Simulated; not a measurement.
Cost and result by functional for the ionisation potential of the (110) surface of tetragonal SrTiO3 (indexed on the tetragonal axes: it is the SrO-terminated cube face of the cubic perovskite) in its 1x1 cell (cut with top plane 2 O + 2 Sr, bottom plane 2 O + 2 Sr), relaxed from an ideal cut (the real face may reconstruct), outermost plane spacing 1.79 Å in the ideal cut (one of several cuts of this face), with 2 Sr, 2 O a cell over the bulk's ratio, in the program (plane waves, PAW). Single points on the PBE structure, on one kind of machine; costs are rough ratios of the slab run's core time (references not counted) to the cheapest single point. r2SCAN's cost holds its higher cutoff (500 against 420 eV). Differences are taken against HSE06 for comparison alone: no measured value is at hand, so the table doesn't rank accuracy. HSE06 ran on a coarser k-mesh, which lowers its cost and may carry part of its shift.

Model: 34-atom slab, O20Sr8Ti6, 11.8 Å thick at the start, 5x5x1 mesh, Fermi-Dirac 0.025 eV, dipole correction, all atoms relaxed; symmetry of the start imposed; no spin, no spin-orbit, no U. These notes are the PBE run's.

```json
[
 {"functional": "RPBE", "relative cost": "1", "ionisation potential (eV)": "3.86", "less HSE06 (eV)": "-1.02"},
 {"functional": "LDA", "relative cost": "1", "ionisation potential (eV)": "4.38", "less HSE06 (eV)": "-0.50"},
 {"functional": "PBEsol", "relative cost": "1", "ionisation potential (eV)": "4.07", "less HSE06 (eV)": "-0.81"},
 {"functional": "r2SCAN", "relative cost": "2", "ionisation potential (eV)": "4.20", "less HSE06 (eV)": "-0.68"},
 {"functional": "HSE06", "relative cost": "20", "ionisation potential (eV)": "4.88", "less HSE06 (eV)": "0.00"},
 {"functional": "PBE (the relaxed run's value)", "relative cost": "–", "ionisation potential (eV)": "4.01", "less HSE06 (eV)": "-0.87"}
]
```

The values span 1.02 eV, while the single points' costs differ by a factor of roughly 20. Differences are of unrounded values. Each ionisation potential is counted from the bulk's valence band edge, lined up by the potential in the slab's middle, not from the slab's own highest filled level.

The program is a first-principles code.
